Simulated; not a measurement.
silicon: the defect Ag interstitial

Level of theory: PBE, PAW (plane waves to 420 eV). The supercell holds 64 host sites (2×2×2 repeats of the unit cell), with a 2×2×2 shifted k-point sampling for the final energies. Site at the start: void with 4Si nearest. Charged cells carry a point-charge image correction with potential alignment at far atoms. Dielectric constants: PBE linear response of the host. Host gap at this level: 0.61 eV. These values are not converged in cell size to better than tenths of an eV. Levels are measured in PBE's own, too narrow, gap. Spin–orbit coupling is left out. Each state is the lowest found from its start.

Formation energies E_f are given with the Fermi level at the valence-band maximum. Chemical conditions: host crystal and elements as references (Δμ(Ag) = 0.00 eV; Ag taken from its element, since no compound that bounds it was computed at this level; only phases computed here count, gases as isolated molecules at 0 K). Reference phases: Ag: fcc Ag.

The name describes the start; the neighbours show where the added atom ended.

```json
[
 {"charge": "+1", "moment (μB)": "not spin-polarised", "point group": "Td", "largest move off a lattice site (Å)": "0.14", "neighbours of the added atom at the end (Å)": "Si 2.51, Si 2.51, Si 2.51, Si 2.51", "image correction with alignment (eV)": "0.41", "E_f, host crystal and elements as references (eV)": "1.98"},
 {"charge": "0†", "moment (μB)": "fractional", "point group": "–", "largest move off a lattice site (Å)": "0.14", "neighbours of the added atom at the end (Å)": "Si 2.51, Si 2.51, Si 2.51, Si 2.51", "image correction with alignment (eV)": "0.00", "E_f, host crystal and elements as references (eV)": "2.59"}
]
```

† Not settled in this cell, so no level is given: charge 0: fractional moment, carriers not clearly localised, level within 0.1 eV of a band edge or past it.

Point groups are those of the whole cell at tolerances of 0.03 and 0.1 Å ("near" where only the looser one holds); none is given for unsettled states.

No other site or start that was run ended lower by more than 0.1 eV.
